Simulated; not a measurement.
A set of related cells and their band gap.

Cell A: BeS (zinc blende, F-43m), 2 atoms in the cell, k-point mesh 12×12×12 on the run's own vectors.
```
CELL_PARAMETERS angstrom
      0.00000     2.43803     2.43803
      2.43803     0.00000     2.43803
      2.43803     2.43803     0.00000
ATOMIC_POSITIONS crystal
  Be 0.00000 0.00000 0.00000
  S  0.25000 0.25000 0.25000
```

Cell B: BeS (rock salt, Fm-3m), 2 atoms in the cell; this is a structure built by hand that this text hasn't matched to a measured one, k-point mesh 12×12×12 on the run's own vectors.
```yaml
crystal:
  lattice:
    - [0.00000, 2.31459, 2.31459]
    - [2.31459, 0.00000, 2.31459]
    - [2.31459, 2.31459, 0.00000]
  atoms:
    - { symbol: S, position: [0.00000, 0.00000, 0.00000] }
    - { symbol: Be, position: [0.50000, 0.50000, 0.50000] }
```

Plane-wave PAW calculations with the program, its default PAW set, cutoff 420 eV, 500 eV for r2SCAN. The structures are at rest with PBE; other levels are single points on them. HSE06 runs on coarser k-point meshes, its gaps mended by the PBE difference between the two meshes. Neutral cells; Fermi-Dirac smearing of at most 0.05 eV in the solids, energies taken to zero width. The lattices are those relaxed with PBE, so at other levels the solids can be strained, which adds to the spread. A dispersion term ran beside these levels; it doesn't touch the electrons. Gaps are highest filled to lowest empty Kohn-Sham level on the run's k-point mesh, states of defects and surfaces included; edges off the mesh make the true gap smaller, and under 0.08 eV counts as none.

### Question
Predict the band gap (eV) of each cell with HSE06.

### Answer
```
cell  HSE06
----  -----
A      4.11
B      1.76
```

With HSE06 the value of A exceeds that of B by 2.35 eV.

### Question
And at the other levels?

### Answer
```
system              PBE           r2SCAN
------  ---------------  ---------------
A       3.15 (indirect)  3.60 (indirect)
B       0.99 (indirect)  1.36 (indirect)
```

With PBE the value of A exceeds that of B by 2.16 eV. With r2SCAN the value of A exceeds that of B by 2.24 eV.
